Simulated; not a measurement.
Step 8 of the relaxation of H interstitial started on As in zinc-blende GaAs, charge +1: positions (Å) and forces (eV/Å). Calculation: PBE, PAW (plane waves to 420 eV). 2×2×2 shifted k-points, no spin polarisation. The relaxation began from host sites, with small random moves. Other starts of this defect can end lower.

```
65
Lattice="11.4913 0.0000 0.0000 0.0000 0.0000 -11.4913 0.0000 11.4913 0.0000" Properties=species:S:1:pos:R:3:forces:R:3 pbc="T T T"
Ga    -0.0027    -0.0026     0.0088    0.0330   -0.0135   -0.0004
Ga    -0.0991     2.7488    -3.0609   -0.2419   -0.1935   -0.1125
Ga     2.8920     2.8535     0.0817    0.1032   -0.0253    0.0061
Ga     2.9124    -0.0190    -2.8387   -0.0291    0.0044    0.0367
As     1.5093     4.3879    -1.3226    0.0710    0.1146    0.1251
As     1.4990     1.3954    -4.3290   -0.0187    0.0618    0.0542
As     4.3142     1.4407    -1.4024   -0.0329    0.0263    0.0179
As     4.3431     4.2717    -4.3287    0.0573   -0.0113   -0.0606
Ga     0.0099     5.8184     0.0881   -0.0431   -0.0053    0.0233
Ga    -0.0135     8.6392    -2.8341    0.0244   -0.0252   -0.0398
Ga     2.8637     8.6391     0.0254    0.0289   -0.0261   -0.0225
Ga     3.0013     5.8847    -3.0809   -0.2388   -0.2287    0.2021
As     1.4427    10.0613    -1.4218   -0.0142    0.0164    0.0041
As     1.3874     7.2144    -4.3338    0.0145    0.0815   -0.0791
As     4.2851     7.1562    -1.4011    0.0712    0.0723    0.0048
As     4.3176    10.0436    -4.2946   -0.0049   -0.0002   -0.0058
Ga    -0.0143    -0.0050    -5.7379    0.0155   -0.0314   -0.0318
Ga    -0.0121     2.8730    -8.6059    0.0553    0.0063   -0.0056
Ga     2.8774     2.8740    -5.7775    0.0402    0.0173    0.0155
Ga     2.8755    -0.0094    -8.6096    0.0131   -0.0025    0.0040
As     1.4444     4.3109    -7.1898   -0.0270   -0.0095   -0.0163
As     1.4264     1.4223   -10.0276   -0.0427    0.0327   -0.0124
As     4.3184     1.4243    -7.1813   -0.0104   -0.0003   -0.0129
As     4.3307     4.3121   -10.0152   -0.0246   -0.0337   -0.0224
Ga    -0.0027     5.7381    -5.7797    0.0362    0.0514    0.0119
Ga    -0.0142     8.6369    -8.5950    0.0376    0.0169    0.0376
Ga     2.8735     8.6386    -5.7491   -0.0224   -0.0341    0.0387
Ga     2.9033     5.7598    -8.5897   -0.0403   -0.0078   -0.0039
As     1.4353    10.0666    -7.1692   -0.0383    0.0082   -0.0103
As     1.4630     7.2225    -9.9947   -0.0216   -0.0214   -0.0043
As     4.3239     7.1908    -7.1540    0.0103   -0.0010    0.0108
As     4.3214    10.0548   -10.0414   -0.0107    0.0098    0.0014
Ga     5.7544     0.0062     0.0238    0.0206   -0.0244   -0.0057
Ga     5.7599     2.8635    -2.8294   -0.0202    0.0009   -0.0447
Ga     8.6328     2.8735     0.0122   -0.0040    0.0381   -0.0106
Ga     8.5783    -0.0353    -2.8776    0.0026   -0.0111   -0.0191
As     7.1960     4.3074    -1.4208    0.0132   -0.0070    0.0032
As     7.1655     1.4309    -4.2961    0.0223    0.0114    0.0001
As    10.0261     1.4005    -1.4452    0.0228    0.0278    0.0016
As    10.0275     4.3524    -4.3247    0.0515   -0.0527    0.0387
Ga     5.7564     5.7181     0.0179   -0.0131    0.0474   -0.0059
Ga     5.7410     8.6051    -2.8515   -0.0232   -0.0273    0.0170
Ga     8.6172     8.6146     0.0288   -0.0288    0.0104   -0.0249
Ga     8.6149     5.7672    -2.8394   -0.0009   -0.0066    0.0463
As     7.1692    10.0375    -1.4112   -0.0027    0.0030    0.0290
As     7.1874     7.1833    -4.2889   -0.0104   -0.0054   -0.0147
As    10.0634     7.1891    -1.4052   -0.0065   -0.0107    0.0065
As    10.0507    10.0488    -4.2989   -0.0021    0.0133    0.0157
Ga     5.7419    -0.0087    -5.7365    0.0161    0.0018    0.0014
Ga     5.7627     2.8625    -8.6039    0.0187    0.0092    0.0356
Ga     8.6092     2.8556    -5.7354   -0.0359    0.0126   -0.0130
Ga     8.6159    -0.0060    -8.5988    0.0174    0.0178   -0.0052
As     7.1940     4.3046    -7.1722    0.0000   -0.0239   -0.0033
As     7.2020     1.4380   -10.0413   -0.0161   -0.0129   -0.0105
As    10.0528     1.4379    -7.1679   -0.0015   -0.0181    0.0144
As    10.0612     4.3199   -10.0398    0.0063   -0.0133   -0.0232
Ga     5.7743     5.7454    -5.7437   -0.0165    0.0026    0.0151
Ga     5.7498     8.6184    -8.6035   -0.0023    0.0069    0.0097
Ga     8.6176     8.6149    -5.7341   -0.0111    0.0084    0.0050
Ga     8.6102     5.7439    -8.6132    0.0016    0.0136    0.0030
As     7.1844    10.0520    -7.1672   -0.0124   -0.0077    0.0057
As     7.1697     7.1789   -10.0431    0.0282   -0.0079   -0.0117
As    10.0420     7.1862    -7.1796    0.0014   -0.0215   -0.0189
As    10.0504    10.0605   -10.0412    0.0034    0.0148   -0.0113
H      0.2902     3.3392    -1.2879    0.2318    0.1619   -0.1798
```

The cell's energy here lies 0.32 eV above the relaxed end, reached after 14 steps.
